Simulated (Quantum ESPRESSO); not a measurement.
A working Quantum ESPRESSO input for Na2TlAsF6 (Fm-3m, 10 atoms in the cell) (DFT, PBEsol, plane waves, GBRV 1.5 ultrasoft (PBESOL) pseudopotentials):

```fortran
&control
  calculation = 'scf',
  prefix = 'run',
  outdir = './tmp',
  pseudo_dir = './',
  verbosity = 'high',
  tprnfor = .true.,
  tstress = .true.,
/
&system
  ibrav = 2,
  celldm(1) = 17.5532124374,
  nat = 10,
  ntyp = 4,
  ecutwfc = 40,
  ecutrho = 200,
  occupations = 'fixed',
  nbnd = 47,
/
&electrons
  conv_thr = 1e-10,
  mixing_beta = 0.3,
/
ATOMIC_SPECIES
Na    22.9898  na_pbesol_v1.5.uspp.F.UPF
Tl   204.3800  tl_pbesol_v1.2.uspp.F.UPF
As    74.9216  as_pbesol_v1.uspp.F.UPF
F     18.9984  f_pbesol_v1.4.uspp.F.UPF
ATOMIC_POSITIONS crystal
Na    0.7500000000    0.7500000000    0.7500000000
Na    0.2500000000    0.2500000000    0.2500000000
Tl    0.5000000000    0.5000000000    0.5000000000
As    0.0000000000    0.0000000000    0.0000000000
F     0.7785100000    0.2214900000    0.2214900000
F     0.2214900000    0.7785100000    0.7785100000
F     0.2214900000    0.7785100000    0.2214900000
F     0.7785100000    0.2214900000    0.7785100000
F     0.2214900000    0.2214900000    0.7785100000
F     0.7785100000    0.7785100000    0.2214900000
K_POINTS automatic
4 4 4  1 1 1
```

The run converged in 13 iterations: free energy E − TS -9070.1607 eV; top of the valence band (on the code's own zero) 3.03 eV; gap on the k-point mesh 2.39 eV; pressure -1.96 GPa; largest force (vector length) 0.073 eV/Å. Each of these slips is then made, one at a time:

(1)
```diff
-  pseudo_dir = './',
+  pseudo_dir = './pseudo/',
```

(2)
```diff
+  input_dft = 'scan',
```

**Question.** How does each altered input end?

**Answer.** 
(1) A wrong folder for the potentials. The program stopped before any SCF iteration.
```
Error in routine readpp (1):
file ./pseudo/na_pbesol_v1.5.uspp.F.UPF not found
```

(2) A functional that needs a library missing from this build. The program stopped before any SCF iteration.
```
Error in routine set_dft_from_name (2):
libxc needed for this functional
```

The starting cell comes from a database of computed structures (which also holds hypothetical and non-ambient phases and stackings), without a prior relaxation at this level. Spin-orbit coupling is off. The shifted mesh does not hold Γ, so a gap read on it misses any band edge there.

Left out of this page: 4 runs of the series outside the window shown, repeating another row's setting, or not comparable.
